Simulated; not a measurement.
## A computed series for MgB2: response to strain

The parent structure is MgB2 (space group P6/mmm, No. 191; relaxed with 0.1 eV smearing).

```yaml
crystal:
  lattice:
    - [3.07530, 0.00000, 0.00000]
    - [-1.53765, 2.66329, 0.00000]
    - [0.00000, 0.00000, 3.52482]
  atoms:
    - { symbol: Mg, position: [0.00000, 0.00000, 0.00000] }
    - { symbol: B, position: [0.66667, 0.33333, 0.50000] }
    - { symbol: B, position: [0.33333, 0.66667, 0.50000] }
```

Cartesian axes are those of the cell as printed.

Strains are applied to the cell and any free atomic positions relax.

Computed with PBE, PAW, 420 eV (scalar-relativistic without spin-orbit coupling).

Notes on the quantities. energy relative to the base: free energy F.

```json
[
 {"uniaxial strain ε_zz (%)": "-3", "energy relative to the base (meV/atom)": "7.4"},
 {"uniaxial strain ε_zz (%)": "-2.5", "energy relative to the base (meV/atom)": "5.1"},
 {"uniaxial strain ε_zz (%)": "-2", "energy relative to the base (meV/atom)": "?"},
 {"uniaxial strain ε_zz (%)": "-1.5", "energy relative to the base (meV/atom)": "1.8"},
 {"uniaxial strain ε_zz (%)": "-1", "energy relative to the base (meV/atom)": "0.8"},
 {"uniaxial strain ε_zz (%)": "-0.5", "energy relative to the base (meV/atom)": "0.2"},
 {"uniaxial strain ε_zz (%)": "0", "energy relative to the base (meV/atom)": "0.0"}
]
```

Question: Fit ΔE = Aε² + Bε³ (ε in %) to the rows shown and predict the withheld row.

Answer: Least squares on the printed values gives A = 0.782 and B = -0.013 meV/atom (largest residual 0.0 meV/atom); this predicts 3.2 meV/atom, and the run gives 3.2 meV/atom, in agreement.

Stability against distortions was not tested. All final runs are without spin polarisation.
